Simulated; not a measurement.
The parent structure is Re in the hcp (Mg type) structure (space group P6_3/mmc, No. 194; a = 2.751 Å, c = 4.441 Å).

The other end (x = 1) is Ta in the hcp (Mg type) structure (space group P6_3/mmc, No. 194; a model cell, its experimental status unchecked): 18.11 Å³/atom, gap zero; this end may not be an ambient phase.

Method: plane-wave PAW DFT at the PBEsol level (unnamed code 420 eV), without spin-orbit coupling.

For the base:

```
Item                            Result
-----------------------------  -------
Shortest interatomic distance  2.730 Å
```

The change: Ta replaces 50.0 % of the Re, ordered in a cell of 8 atoms (starting symmetry Ama2) and fully relaxed.

Tabulated Pauling electronegativity and covalent radius: Re 1.90, 1.51 Å; Ta 1.50, 1.70 Å.

Starting cell:

```yaml
crystal:
  lattice:
    - [0.00000, 0.00000, -4.61548]
    - [-2.85862, -4.95127, 0.00000]
    - [-2.85862, 4.95127, 0.00000]
  atoms:
    - { symbol: Ta, position: [0.25000, 0.83333, 0.16667] }
    - { symbol: Ta, position: [0.25000, 0.83333, 0.66667] }
    - { symbol: Re, position: [0.25000, 0.33333, 0.66667] }
    - { symbol: Re, position: [0.25000, 0.33333, 0.16667] }
    - { symbol: Ta, position: [0.75000, 0.66667, 0.83333] }
    - { symbol: Re, position: [0.75000, 0.66667, 0.33333] }
    - { symbol: Ta, position: [0.75000, 0.16667, 0.33333] }
    - { symbol: Re, position: [0.75000, 0.16667, 0.83333] }
```

Q: Predict the new mixing energy and shortest interatomic distance.

A: The mixing energy amounts to -0.08 eV/atom (to 0.01 eV only: unlike meshes or grids) (against an end that may be hypothetical); the shortest interatomic distance decreases by 0.148 Å to 2.582 Å. The cell distorts strongly away from the hcp lattice as it relaxes: its in-plane axes go from 9.90 and 5.72 Å to 10.65 and 5.27 Å, so both values belong to this distorted structure, not to an hcp solid solution.

Each cell is one ordered arrangement of few atoms, which overstates ordering effects compared with a random alloy. Whether these cells are dynamically stable was not tested. The final runs are not spin-polarised. Ta is bcc at room temperature and ambient pressure; against bcc Ta, which is lower in energy than hcp Ta, the mixing energy would be higher (less favourable).
